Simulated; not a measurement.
# Antifluorite Li2Te: bulk modulus B0 by level of theory

No measured value is used here.

```csv
level (code),value (GPa),cell (Å³/atom)
LDA,[?],21.28
PBE,26.0,23.04
PBE+SOC,25.9,23.05
PBEsol,27.2,22.30
PBEsol+SOC,27.1,22.31
r²SCAN,26.8,23.01
r²SCAN+SOC,26.7,23.02
HSE06,27.3,22.68
PBE0,27.5,22.69
```

Fill in the missing entries.


- LDA, value (GPa): 29.7

Each level is taken at its own relaxed cell. Cutoffs and k meshes differ between the levels. The program's density-functional and Hartree–Fock values are scalar-relativistic unless marked +SOC, with PAW data made under PBE.
